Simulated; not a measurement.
**SiS2 (I-42d, No. 122, 6 atoms in the cell; start COD 1528804; the formula has other measured phases)**

Level of theory: dielectric-dependent PBEsol hybrid (plane waves, PAW).

Run with plane-wave cutoff 460 eV, 6×6×6 k mesh, Fermi–Dirac smearing 0.01 eV, scalar-relativistic PAW data made under PBE.

Cell (measured lattice):

```cif
data_S4Si2
_chemical_formula_sum 'S4 Si2'
_space_group_name_H-M_alt 'P 1'
_space_group_IT_number 1
_cell_length_a 5.80423
_cell_length_b 5.80423
_cell_length_c 5.80423
_cell_angle_alpha 124.333
_cell_angle_beta 124.333
_cell_angle_gamma 82.645
loop_
_space_group_symop_operation_xyz
  'x, y, z'
loop_
_atom_site_label
_atom_site_type_symbol
_atom_site_fract_x
_atom_site_fract_y
_atom_site_fract_z
_atom_site_occupancy
S1 S 0.37500 0.35220 0.47720 1
S2 S 0.64780 0.12500 0.02280 1
S3 S 0.87500 0.89780 0.52280 1
S4 S 0.10220 0.62500 0.97720 1
Si1 Si 0.00000 0.00000 0.00000 1
Si2 Si 0.75000 0.25000 0.50000 1
```

```
Quantity                                                  Value
-------------------------------------------  ------------------
band gap                                     4.07 eV (indirect)
smallest direct gap on the k points sampled             4.19 eV
```

Note: cell and atoms aren't relaxed at this level (largest force component 0.04 eV/Å).

The computed numbers hold no vibrational or temperature effects.

Computing time: around 7 core-minutes (rough).
